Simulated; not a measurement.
Starting geometry of a relaxation of a model of amorphous Ge₁₉Se₃₈Sb₄, as a machine-learned potential (CHGNet) left it. It is a model cell: composition and starting density were chosen by hand, and all elements were melted together.

```
Ge19Sb4Se38
1.0
   12.24468     0.00000     0.00000
    0.00000    12.24468     0.00000
    0.00000     0.00000    12.24468
Ge Se Sb
19 38 4
Direct
  0.90672   0.31177   0.17419
  0.94689   0.50040   0.79149
  0.07524   0.80515   0.77873
  0.31493   0.43551   0.38555
  0.70743   0.46375   0.23199
  0.83994   0.23411   0.79413
  0.59762   0.98370   0.82979
  0.98890   0.30890   0.56653
  0.21314   0.31516   0.14200
  0.67824   0.11917   0.24786
  0.77835   0.81901   0.74910
  0.69873   0.49721   0.62654
  0.29303   0.91415   0.76547
  0.88139   0.99686   0.15236
  0.97910   0.85920   0.48523
  0.11339   0.89510   0.28423
  0.25320   0.36653   0.88961
  0.43973   0.39605   0.65930
  0.44044   0.52517   0.12007
  0.77440   0.29635   0.32593
  0.86855   0.49545   0.11586
  0.79895   0.99789   0.82731
  0.24442   0.50206   0.06198
  0.06801   0.95892   0.10515
  0.75740   0.84899   0.10518
  0.65151   0.81387   0.28035
  0.90410   0.50358   0.58463
  0.58529   0.79207   0.78056
  0.67576   0.56157   0.39354
  0.54277   0.05531   0.01508
  0.59666   0.33779   0.56049
  0.52193   0.08886   0.36973
  0.85859   0.17038   0.04624
  0.40479   0.88823   0.55206
  0.53549   0.64146   0.99941
  0.97849   0.75684   0.31610
  0.14113   0.51927   0.39395
  0.41448   0.58970   0.63412
  0.10647   0.99541   0.77107
  0.28792   0.31118   0.56202
  0.09942   0.01142   0.44329
  0.83322   0.02820   0.33926
  0.51180   0.11041   0.71049
  0.37655   0.95493   0.98142
  0.07006   0.26813   0.26931
  0.91462   0.72121   0.86511
  0.44802   0.35549   0.84988
  0.36276   0.28716   0.26502
  0.75501   0.43015   0.81845
  0.57019   0.37809   0.11842
  0.40368   0.60332   0.29609
  0.04230   0.30836   0.77227
  0.08854   0.73514   0.59350
  0.82967   0.19595   0.59785
  0.78685   0.82049   0.55266
  0.24176   0.73688   0.85052
  0.21546   0.19648   0.98966
  0.51908   0.73196   0.46672
  0.60154   0.99933   0.54656
  0.50934   0.82604   0.11279
  0.20485   0.52250   0.60206
```

Calculation: PBE-D3(BJ), scalar-relativistic without spin-orbit coupling, PAW (unnamed code default set, large-core Se) (plane waves to 420 eV). Sampling: one k-point at (1/4, 1/4, 1/4); Fermi-Dirac width 0.05 eV; no spin polarisation. The cell may change its volume and shape.

Cut-offs for bonds: Ge-Ge 2.85 Å, Ge-Se 2.92 Å, Ge-Sb 3.11 Å, Se-Se 2.76 Å, Se-Sb 3.11 Å, Sb-Sb 3.34 Å.

Problem. What does the relaxation do?

Solution. The energy falls by 124 meV/atom in 48 steps, and the largest force component goes from 1.10 to 0.027 eV/Å. The run converged. The volume changes by -7.1 %, to 1704.7 Å³ (the energy change holds a step of up to some meV/atom where a fresh plane-wave basis is taken at the new cell). Stress components of up to 0.0 GPa stay. Mean coordination at one set of cut-offs (metal atoms count anions alone where O, N, F or Cl are present): Ge 3.63 to 3.63, Se 2.37 to 2.32, Sb 4.25 to 3.75.

Problem. Which 12 atoms move most, and how (Å, apart from the cell's own change and a common shift)?

Solution. 
```csv
atom,dx,dy,dz
Ge8,0.45,-1.63,-1.47
Se26,1.78,-1.28,-0.33
Se24,-0.03,1.72,1.30
Se49,-0.10,-1.74,0.10
Sb60,1.62,-0.16,0.52
Se45,-0.56,1.58,0.18
Ge2,0.18,-1.66,0.11
Ge16,1.21,0.96,0.09
Se42,-1.41,-0.19,-0.57
Se36,1.37,0.56,-0.39
Se52,0.01,-1.42,-0.49
Se57,-0.88,1.21,-0.05
```
